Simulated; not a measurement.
A structure of Sc-slab on WS2 (a run towards one local minimum of the spacing) (WS2 trigonal-prismatic (1H); the planes next to the gap being S below and Sc above; layers strained to one cell) off equilibrium:

```
CELL_PARAMETERS angstrom
      3.15936     0.00000     0.00000
     -1.57968     2.73608     0.00000
      0.00000     0.00000    31.69000
ATOMIC_POSITIONS crystal
  S  0.66667 0.33333 0.28400
  W  0.33333 0.66667 0.33354
  S  0.66667 0.33333 0.38309
  Sc 0.00000 0.00000 0.47460
  Sc 0.33333 0.66667 0.55506
  Sc 0.00000 0.00000 0.63553
  Sc 0.33333 0.66667 0.71600
```

These are PBE (plane waves to 420 eV, PAW) values and carry that method's errors. Spin–orbit coupling is left out. Its k-point mesh 15×15×1, Fermi–Dirac width 0.05 eV. A dipole correction is on.

### Question
What forces act on the atoms (eV/Å, in the order given)?

### Answer
```
atom     Fx     Fy      Fz
----  -----  -----  ------
S1    0.000  0.000  -0.324
W2    0.000  0.000  -0.440
S3    0.000  0.000   0.962
Sc4   0.000  0.000  -0.207
Sc5   0.000  0.000  -0.329
Sc6   0.000  0.000   0.166
Sc7   0.000  0.000   0.172
```
